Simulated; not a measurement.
Take SnO in the litharge type structure (space group P4/nmm, No. 129; a = 3.793 Å, c = 4.764 Å; layered, stacked along the Cartesian z axis) as the base.

Method: r2SCAN+rVV10/PAW, no SOC.

Base values:

```
Property    Value
--------  -------
Band gap  0.01 eV
Pressure  0.0 GPa
```

Modification: the cell is scaled by 0.9420 in all directions; the atoms relax in the strained cell.

Problem. Predict the new band gap, largest internal atomic displacement, pressure and energy relative to the base.

Solution. The barely open band gap closes, and the bands then overlap by about 2.0 eV; the largest internal atomic displacement amounts to 0.120 Å; the pressure (mean of the normal stresses, compression positive) goes from zero to 14.1 GPa; the energy grows by 101 meV/atom.

The mesh was chosen for an insulator and is coarse for the gapless case. Stability against distortions was not tested. The final runs are not spin-polarised. A zero or small gap of SnO can be the functional's error rather than a property of the material.
